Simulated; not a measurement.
Consider this model of amorphous In$_{9}$Ga$_{9}$Zn$_{9}$O$_{36}$H$_{4}$.

```
CELL_PARAMETERS angstrom
      9.36942    -0.37131    -0.01080
     -0.37131     9.60717     0.20922
     -0.01080     0.20922     9.07513
ATOMIC_POSITIONS crystal
  In 0.63874 0.12351 0.43467
  In 0.23915 0.77717 0.21820
  In 0.34292 0.57200 0.50097
  In 0.80859 0.22641 0.75179
  In 0.60111 0.06587 0.07147
  In 0.66313 0.87003 0.71790
  In 0.04030 0.64438 0.95096
  In 0.95017 0.64566 0.66619
  In 0.49999 0.43948 0.21207
  Ga 0.34252 0.91356 0.57477
  Ga 0.19085 0.38330 0.77014
  Ga 0.28608 0.24017 0.45428
  Ga 0.82243 0.86570 0.38487
  Ga 0.03469 0.00695 0.61960
  Ga 0.81714 0.30940 0.12730
  Ga 0.98192 0.35329 0.47760
  Ga 0.48656 0.22574 0.75568
  Ga 0.01868 0.09640 0.26643
  Zn 0.31944 0.94148 0.88245
  Zn 0.68639 0.46802 0.56150
  Zn 0.88165 0.58419 0.25692
  Zn 0.67917 0.53457 0.89699
  Zn 0.95335 0.01520 0.96046
  Zn 0.38442 0.64972 0.88319
  Zn 0.26914 0.21274 0.04340
  Zn 0.15794 0.42058 0.19675
  Zn 0.55665 0.77274 0.29480
  O  0.42178 0.12512 0.93538
  O  0.63132 0.25256 0.21240
  O  0.81957 0.04177 0.28894
  O  0.79103 0.27305 0.51572
  O  0.00742 0.34429 0.69373
  O  0.80538 0.17098 0.98652
  O  0.08794 0.13848 0.46308
  O  0.51041 0.43449 0.45411
  O  0.60731 0.09650 0.68399
  O  0.72098 0.65256 0.71331
  O  0.27830 0.55929 0.72061
  O  0.94613 0.84153 0.54429
  O  0.63911 0.88816 0.47593
  O  0.40240 0.63115 0.26985
  O  0.20308 0.97133 0.70518
  O  0.43772 0.82960 0.73523
  O  0.82151 0.49408 0.05969
  O  0.63736 0.88104 0.95755
  O  0.26310 0.77469 0.45989
  O  0.89283 0.53461 0.47303
  O  0.31545 0.26776 0.66816
  O  0.90595 0.81417 0.00564
  O  0.44316 0.93628 0.21059
  O  0.88863 0.02167 0.75297
  O  0.18007 0.41400 0.43975
  O  0.40077 0.07728 0.45080
  O  0.10466 0.08373 0.08325
  O  0.50237 0.53230 0.99877
  O  0.31705 0.28887 0.24081
  O  0.24870 0.77057 0.98508
  O  0.05872 0.88859 0.29049
  O  0.18155 0.38458 0.97262
  O  0.97329 0.30117 0.25648
  O  0.63928 0.36612 0.76986
  O  0.07985 0.60410 0.17951
  O  0.75494 0.73433 0.25507
  H  0.07575 0.85882 0.39405
  H  0.72569 0.83988 0.99285
  H  0.41794 0.99566 0.29485
  H  0.87070 0.79608 0.10797
```

The numbers are results of PBE, scalar-relativistic without spin-orbit coupling (plane waves to 420 eV, PAW), not measurements. Neutral PBE cell, relaxed at the zone centre alone; sampling for pressure and energy: a 2×2×2 Γ-centred mesh; Fermi-Dirac width 0.02 eV; no spin polarisation. The usual formal charges leave 4 electrons over, so the level spacing at the Fermi energy parts defect or band states and needn't be the band gap.

Preparation: random packing, a CHGNet melt and quench, and a DFT relaxation. O atoms were pushed apart under 1.9 Å during the dynamics, to hinder bonds among them. The hot cell was widened where its pressure passed 15 GPa and brought back towards the set density. It is the lowest in DFT energy of 2 quenches. It is a model cell: composition and starting density were chosen by hand, and all elements were melted together. No dispersion term was used. Its density started from a set value of 5.76 and ended at 5.76 g/cm³. Cooling (nominally 440 K/ps over its main leg) ran many orders faster than in experiment, which tends to leave more defects and strain. Values belong to this one cell and scatter from quench to quench. The volume was held where the preparation left it and the shape relaxed. Cycles of charging lowered its energy after that relaxation.

Give the pressure, the energy against reference phases and the spacing of the highest filled and lowest empty levels.


The pressure on a 2×2×2 Γ-centred mesh is 3.66 GPa. The largest force and stress component on that mesh (the relaxation ran on the zone centre alone) is 0.26 eV/Å and 3.9 GPa and the energy relative to spinel ZnGa2O4 + bixbyite In2O3 + wurtzite ZnO + H2 gas (lowest mix at this level among the phases computed, not always the ambient ones) comes out as 131 meV/atom. The level spacing at the Fermi energy on a 2×2×2 Γ-centred mesh (PBE) is within the smearing (under twice its width).

At PBE and the zone centre, how localised are the states just below and above the Fermi level (participation number: the atoms over which a state spreads)?

The highest filled state is spread over 45.5 atoms' worth, largest on In8, with weights by element (charge in smoothed Voronoi cells) O 0.50, In 0.27, Zn 0.10. The lowest empty state is spread over 13.2 atoms' worth, largest on In7, with weights by element (charge in smoothed Voronoi cells) O 0.47, In 0.42, Zn 0.06.

The spare electrons fill defect levels or the bottom of the conduction band, and on the 2×2×2 mesh the levels at the Fermi energy are partly filled.
